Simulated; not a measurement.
Starting geometry of a relaxation of a model of amorphous In$_{18}$Ga$_{18}$Zn$_{18}$O$_{70}$, as a machine-learned potential (CHGNet) left it. It is a model cell: composition and starting density were chosen by hand, and all elements were melted together. Formal charges leave 4 electrons over.

```
Ga9In9Zn9O35
1.0
   11.64313     0.00000     0.00000
    0.00000    11.64313     0.00000
    0.00000     0.00000    11.64313
In Ga Zn O
18 18 18 70
Cartesian
  6.14434   4.20056   4.21974
  7.58553   7.62121  10.88763
  2.79365   7.44416   0.65883
  6.55846   9.49295   7.93135
  3.31790   4.81811   6.60555
  9.33944   7.08976   8.01997
  5.88320  10.15376   0.81128
  5.92321   7.84336   5.33756
  8.80218   8.21652   2.45250
  9.49736   0.04812   1.58146
  6.98059  10.71818   4.04294
  2.32456   7.74251   6.30981
  0.32773   3.76894   8.92147
  1.12281   6.94141   9.41970
  2.52251  10.63261   0.25263
  0.91170   1.40445   2.13116
  2.32052  10.53742   8.45794
  1.42711  11.00043   5.28667
  7.74489   4.46615   1.40577
  9.10904   5.48447   4.59650
 11.43275   5.58479   6.63930
  8.16565   2.22583   3.77483
 10.68694   9.87484   8.34172
  0.52681   2.83783   5.21105
  9.26009   3.46756   7.32289
 11.09756   6.45667   0.85944
  4.11752   8.44995   9.66737
  8.29968  11.29226  10.14606
  3.65772   1.93739  11.50867
  1.50931   4.25250   0.37959
  4.69158   0.06732   6.20529
  4.03062   0.35721   2.88242
  7.34889   4.51567   9.62031
 10.16586   8.91724   5.26000
  5.99625   7.12303   2.41205
  0.31823   6.68622   4.15017
  0.24016   9.28533   2.49292
  5.52309   3.17255   7.76608
  5.28376   0.23845   9.33494
  5.79267   6.54856   8.00579
  0.09735   0.45455  10.40151
 11.11722   0.93897   7.55832
  3.74845   2.67572   4.62434
  3.77919   4.79760   9.88163
  2.72384   1.79004   8.29131
 10.29981   8.92335  11.23583
  9.30650   2.61997  10.72213
  4.64451   4.43567   1.24519
  7.54365   1.02841   7.01934
 10.72191   4.02291   2.65784
  9.85417   0.40127   4.98258
  3.39913   9.04860   3.32296
  3.19398   5.64679   3.22122
  6.68913   1.34688   0.88056
  9.59097   9.01374   7.06939
  2.12722   6.49141   4.50532
  1.69260   5.90698   7.31558
  4.50111  10.09452   8.66526
  5.64186   4.99515   9.07337
  2.25815   3.25619   5.62007
  9.33973   5.38239   6.61251
  0.56716   3.02145   3.33769
  5.05406   3.77105   5.91827
  6.85395   8.26592   1.10585
  5.55050   1.14934   7.49760
 11.12664   5.85840   8.54350
  9.98193   3.30055   9.12601
  9.30310   7.39967   4.35142
  8.67199   1.00853  11.47019
 10.15089  11.41331   9.30203
  6.81180   8.63518   3.57496
  4.09084   9.20425  11.46186
  7.39156  11.36666   1.99497
  7.46980   0.95311   4.93967
  0.08489   1.02071   5.47640
  1.98340   2.46105   0.59988
 10.15736   9.66620   1.53738
  9.05844  10.29366   4.50749
  7.52520   3.35988   8.12229
  4.39321   6.83379   6.54211
 11.61414   7.41842   5.89274
  7.16834   7.62842   7.03489
  6.26429   5.58815   1.29777
  0.44854  10.62799   7.35122
  4.63160   1.20383   1.32548
  9.40695   7.19686   0.55566
  7.50308  11.25029   8.44692
  9.74468   1.48813   3.16028
  2.91276   0.25234   6.85213
  4.83833  10.34620   2.70227
  8.14723   3.78186   4.85665
  0.80319   1.66911   8.88870
  3.49559   0.87793   9.99947
  6.34856  11.58704  10.96442
  6.43002   6.21511   4.05480
  8.24984   6.16338   9.56144
  2.05846   9.19725   1.78382
 11.02997   5.10053   4.51588
  0.75824   7.33667  11.49083
  4.29071   4.00017   3.17133
  4.13931   7.37714   2.45586
 11.51812   7.27615   2.49530
  2.89790   9.42884   5.17454
  2.43454   8.40956   8.41647
  4.49581   3.52882  11.23643
 11.38881   4.62951   0.84497
  5.96157   8.02255   9.47216
  4.63033   0.96205   4.54534
  1.25305  10.49395  10.27826
 11.38882   0.54433   0.69131
  1.63733   4.73278  10.21690
 11.37923   3.63673   6.76914
  5.80321  10.16367   5.94510
  9.05324   5.03938   2.59120
  7.87551   3.86318  11.29088
  3.36965   6.80427  10.30515
  7.10981   2.86260   2.31726
  2.70477   5.35304   1.28093
  2.19539   0.22504   3.28272
  3.54767   3.51697   8.29431
  9.41043   1.62833   6.76688
  0.03860   9.67718   4.38749
  8.45553   9.54541  10.73190
 10.86293   8.37699   9.40905
```

The numbers are results of PBE, scalar-relativistic without spin-orbit coupling (plane waves to 420 eV, PAW), not measurements. Sampling: the zone centre alone; Fermi-Dirac width 0.02 eV; no spin polarisation. The cell may change its shape at fixed volume.

Bonds are counted up to In-In 3.12 Å, In-Ga 2.90 Å, In-Zn 2.90 Å, In-O 2.64 Å, Ga-Ga 2.68 Å, Ga-Zn 2.68 Å, Ga-O 2.36 Å, Zn-Zn 2.68 Å, Zn-O 2.54 Å, O-O 1.58 Å. Two cations that share two anions don't count as bonded, nor two that share one unless they lie closer than In-In 3.04 Å, In-Ga 2.82 Å, In-Zn 2.82 Å, Ga-Ga 2.61 Å, Ga-Zn 2.61 Å, Zn-Zn 2.61 Å.

Task: What does the relaxation do?

Result: The energy falls by 20 meV/atom in 42 steps, and the largest force component goes from 1.66 to 0.023 eV/Å. The calculation finished and met its thresholds. Stress components of up to 1.3 GPa stay. Mean coordination at one set of cut-offs (metal atoms count anions alone where O, N, F or Cl are present): In 5.22 to 5.39, Ga 4.44 to 4.50, Zn 4.28 to 4.39, O 3.59 to 3.67.

Task: Which 6 atoms move most, and how (Å, apart from the cell's own change and a common shift)?

Result: 
```csv
atom,dx,dy,dz
In8,0.01,-1.10,0.31
Zn43,-0.83,-0.03,-0.53
O71,-0.63,-0.38,0.60
Zn51,0.40,-0.49,-0.64
O110,-0.46,0.69,-0.32
O63,0.19,0.80,0.08
```
